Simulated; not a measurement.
The parent structure is HgTe in the zinc blende structure (space group F-43m, No. 216; a = 6.6507 Å).

The other end (x = 1) is CdTe in the zinc blende structure (space group F-43m, No. 216): 36.23 Å³/atom, gap 0.59 eV.

The values are results of PBE, PAW, 420 eV (no spin-orbit coupling), not measurements.

For the base:

* **Band gap**: zero

Modification: Cd replaces 75.0 % of the Hg, ordered in a cell of 8 atoms (starting symmetry P-4m2) and fully relaxed.

Starting cell:

```
CELL_PARAMETERS angstrom
      0.00000    -3.31311    -3.31311
      0.00000    -3.31311     3.31311
    -13.25245     0.00000     0.00000
ATOMIC_POSITIONS crystal
  Te 0.50000 0.00000 0.62500
  Te 0.00000 0.50000 0.37500
  Te 0.50000 0.00000 0.12500
  Te 0.00000 0.50000 0.87500
  Cd 0.00000 0.00000 0.00000
  Cd 0.50000 0.50000 0.75000
  Cd 0.00000 0.00000 0.50000
  Hg 0.50000 0.50000 0.25000
```

Problem. How does this affect the deviation of the volume from the linear, band gap and mean first-shell distances?

Solution. The deviation of the volume from the linear (Vegard-type) interpolation is 0.0 %; the band gap changes from zero to 0.18 eV; the mean first-shell distances is Hg–Te 2.878 Å (end compound 2.880 Å), Cd–Te 2.867 Å (end compound 2.866 Å).

These are small ordered cells, not random alloys; other orderings at the same x differ. With Hg and Te present, leaving out spin-orbit coupling can change the band edges. No phonon test of stability was made. All final runs are without spin polarisation. The zero or small gap of Cd3HgTe4 and HgTe can change with the level of theory.
